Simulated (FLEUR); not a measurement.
Worked example: self-consistent single point of Sr2Sb (I4/mmm, 6 atoms in the cell) in FLEUR.

Level of theory: PBEsol, all-electron FLAPW (FLEUR), scalar-relativistic valence.

The change in words: lattice scaled by 0.98. Reference geometry:
```yaml
crystal:
  lattice:
    - [-2.52963, 2.52963, 8.92548]
    - [2.52963, -2.52963, 8.92548]
    - [2.52963, 2.52963, -8.92548]
  atoms:
    - { symbol: Sr, position: [0.00000, 0.50000, 0.50000] }
    - { symbol: Sr, position: [0.50000, 0.00000, 0.50000] }
    - { symbol: Sr, position: [0.32191, 0.32191, 0.00000] }
    - { symbol: Sr, position: [0.67809, 0.67809, 0.00000] }
    - { symbol: Sb, position: [0.13467, 0.13467, 0.00000] }
    - { symbol: Sb, position: [0.86533, 0.86533, 0.00000] }
```

Reference input (self-consistent single point, DFT, PBEsol, all-electron FLAPW (FLEUR), scalar-relativistic valence): Kmax = 3.8 1/bohr; GmaxXC = 15.2 1/bohr; xcFunctional = PBEs; jspins = 1; l_soc = F; mode = hist; fermiSmearingEnergy = 0.00367493 Htr; mesh (inpgen div1-3) = 4 4 4; inpgen gamma flag = true; Gmax = 15.2 1/bohr; numbands = 0; maxIterBroyd = 99. This run's input differs from it in these lines:

```diff
@@ -3,6 +3,6 @@
 &input film=f /
--0.2630721924 0.2630721924 0.9282165928
-0.2630721924 -0.2630721924 0.9282165928
-0.2630721924 0.2630721924 -0.9282165928
-18.1710877641
+-0.2630721683 0.2630721683 0.9282166065
+0.2630721683 -0.2630721683 0.9282166065
+0.2630721683 0.2630721683 -0.9282166065
+17.8076647691
 1.0 1.0 1.0
@@ -48,5 +48,5 @@
          <bravaisMatrix>
-            <row-1>   -4.7803078963946017     4.7803078963946017    16.8667051718626730</row-1>
-            <row-2>    4.7803078963946017    -4.7803078963946017    16.8667051718626730</row-2>
-            <row-3>    4.7803078963946017     4.7803078963946017   -16.8667051718626730</row-3>
+            <row-1>   -4.6847009831666560     4.6847009831666560    16.5293701616636106</row-1>
+            <row-2>    4.6847009831666560    -4.6847009831666560    16.5293701616636106</row-2>
+            <row-3>    4.6847009831666560     4.6847009831666560   -16.5293701616636106</row-3>
          </bravaisMatrix>
```

Output, abridged:

```
 Iteration:     1   Distance:       3.34315854 me/bohr^3
 Iteration:     2   Distance:       3.08568044 me/bohr^3
 Iteration:     3   Distance:       1.62994287 me/bohr^3
 Iteration:     4   Distance:       1.10206626 me/bohr^3
 Iteration:     5   Distance:       0.84640775 me/bohr^3
   [... 9 lines left out ...]
 Iteration:    15   Distance:       0.00010525 me/bohr^3
 Iteration:    16   Distance:       0.00002535 me/bohr^3
 Iteration:    17   Distance:       0.00002277 me/bohr^3
 Iteration:    18   Distance:       0.00000172 me/bohr^3
 Reset of history
 Run finished successfully
 Stop message:
   Structural relaxation: new displacements generated

[file out, last iteration]
             iter=     19
[...]
          total density-effective poten   -4.2100442920E+04
          total charge density-energy d   -7.4910447955E+02
 Updated energy parameters for spin:           1
[...]
 fermi energy and band-weighting factors:

[...]
FERMIE:
          first approx. to ef    (T=0)  :   0.239195 htr   (energy of the highest occ. eigenvalue)
          number of occ. states  (T=0)  :        455
          first approx. to seigv (T=0)  : -32.594213 htr
          sum of weights of occ. states :  35.000000
          sum of semicore charge        :   0.000000 e
FERHIS:  Fermi-Energy by histogram:
          bandgap                     :   0.003376 htr
   [... lines left out ...]
          charge neutrality (T=0)     :   0.000000    (zero if the highest occ. eigenvalue is "entirely" occupied)
     EF_NEWTON:  Adjust Fermi-Energy by Newton-Method.
 Direct bandgap for spin            1 :    1.1743061063262894E-002  Htr
 ---->    free energy=                    -25673.6277350124 htr
   [... lines left out ...]
 TOTAL FORCE FOR ATOM TYPE=  1  X=  4.685   Y=  0.000   Z=  0.000
                       FX_TOT= 0.000000 FY_TOT= 0.000000 FZ_TOT= 0.000000
 TOTAL FORCE FOR ATOM TYPE=  2  X=  0.000   Y=  0.000   Z= 10.642
                       FX_TOT= 0.000000 FY_TOT= 0.000000 FZ_TOT=-0.000153
 TOTAL FORCE FOR ATOM TYPE=  3  X=  0.000   Y=  0.000   Z=  4.452
                       FX_TOT= 0.000000 FY_TOT= 0.000000 FZ_TOT=-0.000581
```

The run converged in 18 iterations. FLEUR gives forces in its relaxation mode, with a further iteration, so its stop message speaks of a relaxation. Against the reference run the free energy falls by 8.4 meV/atom and the largest force goes from 0.074 to 0.030 eV/Å.

The starting cell comes from a database of computed structures (which also holds hypothetical and non-ambient phases and stackings), without a prior relaxation at this level. Its lattice was rescaled by a random factor within 2.5 % of one. For this run, on top of that: lattice scaled by 0.98. Spin-orbit coupling is off. Values depend on the basis (sphere radii, cutoffs, local orbitals), which need not be converged. No gap is read from this output. The log's line on a gap gives a spacing of levels on this mesh, which the program prints for metals too.

Cost on one core of a shared machine: roughly 5 min.
